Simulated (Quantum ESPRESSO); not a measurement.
**A self-consistent single point of KHgF3 (Cmmm, 5 atoms in the cell) with Quantum ESPRESSO**

Method of the run: LDA (PZ), GBRV 1.5 ultrasoft (LDA) pseudopotentials (plane waves; Quantum ESPRESSO).

The input file:

```fortran
&CONTROL
   calculation = 'scf'
   prefix = 'KHgF3'
   outdir = './tmp/'
   pseudo_dir = './'
   tprnfor = .true.
   tstress = .true.
/
&SYSTEM
   ibrav = 0
   nat = 5
   ntyp = 3
   ecutwfc = 40
   ecutrho = 200
   occupations = 'fixed'
   nbnd = 27
/
&ELECTRONS
   conv_thr = 1.0d-10
   mixing_beta = 0.3
/
ATOMIC_SPECIES
K     39.0983  k_lda_v1.4.uspp.F.UPF
Hg   200.5920  hg_lda_v1.uspp.F.UPF
F     18.9984  f_lda_v1.4.uspp.F.UPF
ATOMIC_POSITIONS {crystal}
K     0.00000000    0.00000000    0.50000000
Hg    0.50000000    0.50000000    0.00000000
F     0.00000000    0.50000000    0.00000000
F     0.50000000    0.00000000    0.00000000
F     0.50000000    0.50000000    0.50000000
K_POINTS {automatic}
3 3 3  0 0 0
CELL_PARAMETERS {angstrom}
   3.19235900    -3.19847100     0.00000000
   3.19235900     3.19847100     0.00000000
   0.00000000     0.00000000     4.51081700
```

Output (repeated stretches shortened):

```
     Message from routine setup:
     using ibrav=0 with symmetry is DISCOURAGED, use correct ibrav instead
     G-vector sticks info
     --------------------
     sticks:   dense  smooth     PW     G-vecs:    dense   smooth      PW
     Sum        1161     937    261                29551    21251    3223

     bravais-lattice index     =            0
     lattice parameter (alat)  =       8.5397  a.u.
     unit-cell volume          =     621.6357 (a.u.)^3
     number of atoms/cell      =            5
     number of atomic types    =            3
     number of electrons       =        42.00
     number of Kohn-Sham states=           27
     kinetic-energy cutoff     =      40.0000  Ry
     charge density cutoff     =     200.0000  Ry
     scf convergence threshold =      1.0E-10
     mixing beta               =       0.3000
     number of iterations used =            8  plain     mixing
     Exchange-correlation=  SLA  PZ   NOGX NOGC
                           (   1   1   0   0   0   0   0)

     crystal axes: (cart. coord. in units of alat)
               a(1) = (   0.706430  -0.707783   0.000000 )
               a(2) = (   0.706430   0.707783   0.000000 )
               a(3) = (   0.000000   0.000000   0.998189 )

     reciprocal axes: (cart. coord. in units 2 pi/alat)
               b(1) = (  0.707784 -0.706431  0.000000 )
               b(2) = (  0.707784  0.706431 -0.000000 )
               b(3) = ( -0.000000  0.000000  1.001814 )

     ./k_lda_v1.4.uspp.F.UPF
     Pseudo is Ultrasoft + core correction, Zval =  9.0
     Using radial grid of  841 points,  6 beta functions with:
     Q(r) pseudized with  6 coefficients,  rinner =    1.500   1.500   1.500
                                                       1.500   1.500

     ./hg_lda_v1.uspp.F.UPF
     Pseudo is Ultrasoft + core correction, Zval = 12.0
     Using radial grid of  985 points,  6 beta functions with:
     Q(r) pseudized with  8 coefficients,  rinner =    2.000   2.000   2.000
                                                       2.000   2.000

     ./f_lda_v1.4.uspp.F.UPF
     Pseudo is Ultrasoft, Zval =  7.0
     Using radial grid of  799 points,  4 beta functions with:
     Q(r) pseudized with  8 coefficients,  rinner =    0.950   0.950   0.950

     atomic species   valence    mass     pseudopotential
     K                 9.00    39.09830     K ( 1.00)
     Hg               12.00   200.59200     Hg( 1.00)
     F                 7.00    18.99840     F ( 1.00)

      8 Sym. Ops., with inversion, found

   Cartesian axes

     site n.     atom                  positions (alat units)
         1        K      tau(   1) = (   0.0000000   0.0000000   0.4990945  )
         2        Hg     tau(   2) = (   0.7064302   0.0000000   0.0000000  )
         3        F      tau(   3) = (   0.3532151   0.3538914   0.0000000  )
         4        F      tau(   4) = (   0.3532151  -0.3538914   0.0000000  )
         5        F      tau(   5) = (   0.7064302   0.0000000   0.4990945  )

     number of k points=     8
                       cart. coord. in units 2pi/alat
        k(    1) = (   0.0000000   0.0000000   0.0000000), wk =   0.0740741
        k(    2) = (   0.0000000   0.0000000   0.3339381), wk =   0.1481481
        k(    3) = (   0.2359280   0.2354772   0.0000000), wk =   0.2962963
   [... 5 lines left out ...]

     Dense  grid:    29551 G-vectors     FFT dimensions: (  40,  40,  40)

     Smooth grid:    21251 G-vectors     FFT dimensions: (  36,  36,  36)

     Initial potential from superposition of free atoms

     starting charge      41.4972, renormalised to      42.0000

     Self-consistent Calculation

     iteration #  1     ecut=    40.00 Ry     beta= 0.30
     Davidson diagonalization with overlap
     ethr =  1.00E-02,  avg # of iterations =  6.4

     total energy              =    -310.28712216 Ry
     estimated scf accuracy    <       0.44750289 Ry

     iteration #  2     ecut=    40.00 Ry     beta= 0.30
     Davidson diagonalization with overlap
     ethr =  1.07E-03,  avg # of iterations =  2.2

     total energy              =    -310.36428009 Ry
     estimated scf accuracy    <       0.04730804 Ry

     iteration #  3     ecut=    40.00 Ry     beta= 0.30
     Davidson diagonalization with overlap
     ethr =  1.13E-04,  avg # of iterations =  5.4

     total energy              =    -310.35628112 Ry
     estimated scf accuracy    <       0.01853116 Ry

   [... 7 blocks of this kind left out ...]

     iteration # 11     ecut=    40.00 Ry     beta= 0.30
     Davidson diagonalization with overlap
     ethr =  1.23E-10,  avg # of iterations =  2.0

     total energy              =    -310.35896001 Ry
     estimated scf accuracy    <          2.0E-09 Ry

     iteration # 12     ecut=    40.00 Ry     beta= 0.30
     Davidson diagonalization with overlap
     ethr =  4.85E-12,  avg # of iterations =  4.8

     End of self-consistent calculation

          k = 0.0000 0.0000 0.0000 (  2605 PWs)   bands (ev):

   -24.8882 -18.0523 -17.7757 -17.7622  -8.5302  -8.5298  -8.5291  -1.1546
    -1.1538  -1.1524  -0.9443  -0.9291  -0.9255  -0.5997  -0.5969   0.6601
     0.6608   0.6722   0.6727   0.6744   0.6792   3.5647   9.4985  10.4585
    10.4625  12.5710  13.5462

          k = 0.0000 0.0000 0.3339 (  2663 PWs)   bands (ev):

   -24.8854 -17.9827 -17.7857 -17.7605  -8.5451  -8.5236  -8.5232  -2.9448
    -1.5151  -1.5146  -1.1478  -0.8293  -0.8261  -0.5977   0.1472   0.5866
     0.6440   0.6517   1.0476   1.0487   1.0706   5.4680   9.2107  10.9329
    11.3405  12.0346  12.0501

   [... 6 blocks of this kind left out ...]

     highest occupied, lowest unoccupied level (ev):     2.7168    3.5647

!    total energy              =    -310.35896001 Ry
     estimated scf accuracy    <          3.2E-11 Ry

     The total energy is the sum of the following terms:
     one-electron contribution =    -130.98286718 Ry
     hartree contribution      =      91.08558027 Ry
     xc contribution           =     -74.96179490 Ry
     ewald contribution        =    -195.49987820 Ry

     convergence has been achieved in  12 iterations

     Forces acting on atoms (cartesian axes, Ry/au):

     atom    1 type  1   force =     0.00000000    0.00000000    0.00000000
   [... zero for the other atoms too ...]

     Total force =     0.000000     Total SCF correction =     0.000000

          total   stress  (Ry/bohr**3)                   (kbar)     P=      -35.60
  -0.00024388   0.00000000   0.00000000          -35.88        0.00        0.00
   0.00000000  -0.00024479   0.00000000            0.00      -36.01        0.00
   0.00000000   0.00000000  -0.00023729            0.00        0.00      -34.91

   JOB DONE.
```

The run converged in 12 iterations.

The starting cell comes from a database of computed structures (which also holds hypothetical and non-ambient phases and stackings), without a prior relaxation at this level. The atoms sit on the ideal sites of the cubic perovskite, and a small strain of the lattice lowers the symmetry to Cmmm, which is not a separate phase of KHgF3. The 3×3×3 mesh has no points on the zone boundary, so the highest occupied and lowest unoccupied levels are those of the mesh and need not give the true band gap. Spin-orbit coupling is off. With a pressure of about -4 GPa the cell is away from its equilibrium volume at this level.
